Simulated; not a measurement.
Defect: Sr vacancy in SrMoO4 (C2/c), charge state -2. The step: one Sr atom jumps into the vacancy from a nearby Sr site; the atom moves 3.86 Å along (0.00, -0.24, 0.47) of the unit cell; the moving atom starts with neighbours O at 2.51, O at 2.56, O at 2.58, O at 2.64, O at 2.65, 3 O at 2.71 Å and ends with O at 2.51, O at 2.56, O at 2.58, O at 2.64, O at 2.65, 3 O at 2.71 Å. DFT values are from the program (plane-wave PAW, 420 eV unless said) in a cell of 96 host sites, spin-restricted, static, with no finite-size correction. The charge state is imposed; whether it is stable for some Fermi level was not computed. Forms of the defect that were not tried may lie lower. For the PBE band: the check of the saddle point's order was inconclusive, and it lies on a symmetry element of the cell, where a band can be held.

```
Level                                                              Forward barrier (eV)  Cost of the band or of the saddle's single point
-----------------------------------------------------------------  --------------------  ------------------------------------------------
CHGNet universal potential (has no charge state), its own band                     1.44                                                 -
PBE, the Γ point alone, band relaxed                                               1.67                      very roughly 60 core-minutes
PBE, a 2×2×2 k-point mesh shifted by half a step, same geometries                  1.67                    around 14 core-minutes (rough)
r2SCAN at 500 eV, the Γ point alone, same geometries                                  …                     around 4 core-minutes (rough)
```

Task: Complete the blanks.

Result: 
- r2SCAN at 500 eV, the Γ point alone, same geometries, Forward barrier (eV): 1.72

The program is a first-principles code.
